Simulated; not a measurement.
Starting structure for the (100) surface of germanium, 1 pair of surface atoms bonded, Si on one of 2 atoms under the surface, H on every dangling bond (bottom of the slab: built like the top, H on every dangling bond, free).

```yaml
crystal:
  lattice:
    - [8.14587, 0.00000, 0.00000]
    - [0.00000, 4.07294, 0.00000]
    - [0.00000, 0.00000, 32.00000]
  atoms:
    - { symbol: Ge, position: [0.34679, 0.00000, 0.29750] }
    - { symbol: Ge, position: [0.65321, 0.00000, 0.29750] }
    - { symbol: Ge, position: [0.25000, 0.50000, 0.34250] }
    - { symbol: Ge, position: [0.75000, 0.50000, 0.34250] }
    - { symbol: Ge, position: [0.50000, 0.50000, 0.38750] }
    - { symbol: Ge, position: [0.00000, 0.50000, 0.38750] }
    - { symbol: Ge, position: [0.50000, 0.00000, 0.43250] }
    - { symbol: Ge, position: [0.00000, 0.00000, 0.43250] }
    - { symbol: Ge, position: [0.75000, 0.00000, 0.47750] }
    - { symbol: Ge, position: [0.25000, 0.00000, 0.47750] }
    - { symbol: Ge, position: [0.75000, 0.50000, 0.52250] }
    - { symbol: Ge, position: [0.25000, 0.50000, 0.52250] }
    - { symbol: Ge, position: [0.00000, 0.50000, 0.56750] }
    - { symbol: Ge, position: [0.50000, 0.50000, 0.56750] }
    - { symbol: Ge, position: [0.00000, 0.00000, 0.61250] }
    - { symbol: Ge, position: [0.50000, 0.00000, 0.61250] }
    - { symbol: Si, position: [0.25000, 0.00000, 0.65750] }
    - { symbol: Ge, position: [0.75000, 0.00000, 0.65750] }
    - { symbol: Ge, position: [0.34679, 0.50000, 0.70250] }
    - { symbol: Ge, position: [0.65321, 0.50000, 0.70250] }
    - { symbol: H, position: [0.29356, 0.00000, 0.25035] }
    - { symbol: H, position: [0.70644, 0.00000, 0.25035] }
    - { symbol: H, position: [0.29356, 0.50000, 0.74965] }
    - { symbol: H, position: [0.70644, 0.50000, 0.74965] }
```

Method: PBE (plane waves to 420 eV, PAW).

Set-up: 24 atoms, 16.0 Å thick at the start with caps and adatoms; mesh 4x7x1; 0.025 eV smearing; dipole correction on; 4 atoms held, the rest relaxed; start symmetry kept, larger cells not searched; no spin, no spin-orbit, no U. Held atoms (counted from 1): 9, 10, 11, 12.

Which atoms move most when this structure relaxes, how far, and what energy is gained?

the energy falls by 0.91 eV. In PBE it lies 0.07 eV a 1x1 cell over the lowest computed structure of the same composition (1 pair of surface atoms bonded, Si on one of 2 surface atoms, H on every dangling bond). Moves over a fifth of the largest (Å, atoms counted from 1):

```csv
atom,Δx,Δy,Δz
H23,-0.18,0.00,-0.32
Ge19,-0.06,0.00,-0.27
H21,-0.11,0.00,0.22
H22,0.11,0.00,0.22
H24,0.03,0.00,-0.23
Ge20,-0.02,0.00,-0.20
Ge1,-0.02,0.00,0.17
Ge2,0.02,0.00,0.17
Si17,0.13,0.00,-0.05
Ge5,0.00,0.00,0.13
Ge15,0.04,0.00,0.12
Ge16,-0.01,0.00,-0.13
Ge3,0.11,0.00,0.00
Ge4,-0.11,0.00,0.00
Ge6,0.00,0.00,-0.11
Ge18,-0.11,0.00,-0.01
```

Path of the relaxation:

```
step  E − E_final (eV)  largest force component (eV/Å)
----  ----------------  ------------------------------
1                0.909                           1.235
2                0.113                           0.614
3                0.018                           0.302
4                0.000                           0.078
5                0.000                           0.006
```
